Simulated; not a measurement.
Al (fcc), Σ13 (510) [001] symmetric tilt. One Cu atom replaces one Al atom in a bicrystal of 42 atoms (one solute to 42 Å² of one boundary, a high coverage); atoms relaxed, cell held. Energies count from the site farthest from both boundaries, which lies only 4.4 Å away; negative means that the solute is drawn to the site. The cell is neutral. k-points: Γ-centred 3×8×2 mesh; occupations: Fermi-Dirac, 0.10 eV; spin polarisation not allowed. No spin-orbit coupling.

Sites tried, by distance from the nearest boundary plane (Å): 0.16, 0.41, 0.70, 1.55.

**Question.** Does Cu segregate by PBE run with an electronic-structure code, and with what energy at each site?

**Answer.** 0.16 Å: 0.04 eV; 0.41 Å: -0.04 eV; 0.70 Å: 0.09 eV; 1.55 Å: 0.20 eV. No site tried binds it by more than 0.05 eV.
